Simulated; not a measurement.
**LaB6 with two functionals, tensor shear ε_xy = −0.95 %**

Base system: LaB₆ (space group Pm-3m, No. 221; a = 4.155 Å). Axes: x, y, z lie along the cube axes.

(Cell as relaxed with PBE.)

Levels (PAW): PBE (420 eV, no spin-orbit coupling); PBEsol (420 eV, spin-orbit coupling left out).

Each level relaxes its own structure.

| base | PBE | PBEsol |
|---|---|---|
| volume per atom | 10.25 Å³ | 10.06 Å³ |
| lattice parameter a | 4.155 Å | 4.130 Å |
| band gap | zero | zero |

It is then changed as follows: a pure shear with ε_xy = ε_yx = -0.0095; the atoms relax in the strained cell.

```csv
quantity,PBE,PBEsol
shortest interatomic distance,1.660 Å,1.649 Å
energy relative to the base (free energy F),+1.0 meV/atom,+1.1 meV/atom
"pressure (mean of the normal stresses, compression positive)",0.0 GPa,0.0 GPa
```

PBE's shortest interatomic distance lies 0.011 Å above PBEsol's (0.7 %); the two agree on the pressure. Neither level is exact; PBEsol is the comparison here, not a measurement.

Without a gap, meshes like the base's 11×11×11 leave anisotropic stresses uncertain by several tenths of a GPa, and small strain energies with them. No phonon test of stability was made. The final runs are not spin-polarised. An odd electron count without spin: LaB6.
